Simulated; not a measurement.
**Amorphous silicon nitride (Si45N60)**

The cell was made by melting and quenching with the CHGNet potential and then relaxed with DFT. N atoms were pushed apart under 1.9 Å during the dynamics, to hinder bonds among them. The hot cell started wider than the set density and was brought back towards it in steps. It is the lowest in DFT energy of 2 quenches. It is a model cell: composition and starting density were chosen by hand, and all elements were melted together. No dispersion term was used.

Methods: PBE, scalar-relativistic without spin-orbit coupling; r2SCAN, scalar-relativistic without spin-orbit coupling. Geometry, pressure, stress and energy are those of the PBE run. Its sampling: a 2×2×2 Γ-centred mesh; Fermi-Dirac width 0.02 eV; no spin polarisation. Other functionals are single points at the zone centre (r2SCAN at 500 eV), free to take moments where seeds were set. At PBE the levels at both edges of the gap are localised (band-tail or defect states), and the nearest spread-out levels lie 3.0 eV apart at the zone centre.

| Property | Value |
|---|---|
| Number of atoms in the cell | 105 |
| Density (volume relaxed, without dispersion) | 2.99 g/cm^3 |
| Volume per atom | 11.12 Å³ |
| Pressure on a 2×2×2 Γ-centred mesh | 0.12 GPa |
| Largest force and stress component on that mesh (the relaxation ran on the zone centre alone) | 0.10 eV/Å and 5.4 GPa |
| Energy relative to beta Si3N4 (lowest mix at this level among the phases computed, not always the ambient ones) | 0.343 eV/atom |
| Gap between localised states on a 2×2×2 Γ-centred mesh (PBE) | 1.87 eV |
| Gap between localised states at the zone centre (PBE) | 1.90 eV |
| Gap between localised states at the zone centre (r2SCAN) | 2.25 eV |

Bonds are counted up to Si-Si 2.60 Å, Si-N 2.14 Å, N-N 1.70 Å. Two cations that share two anions don't count as bonded, nor two that share one unless they lie closer than Si-Si 2.38 Å.

The mean coordination of Si by anions is 4.04 (1 with 3, 41 with 4, 3 with 5) and the mean coordination of N is 3.03 (58 with 3, 2 with 4). The mean Si-N bond is 1.771 Å (spread 0.063 Å, 182 counted) and the bond angle at Si comes out as mean 108.9°, spread 14.0°.

Its density started from a set value of 3.05 g/cm³. The quench (nominally 300 K/ps over its main leg) was far faster than any real one, so the model tends to hold more defects than a real film. A cell of this size samples the disorder only roughly. The volume was free in the relaxation, at fixed shape. Stress components on the final sampling reach 5.4 GPa.
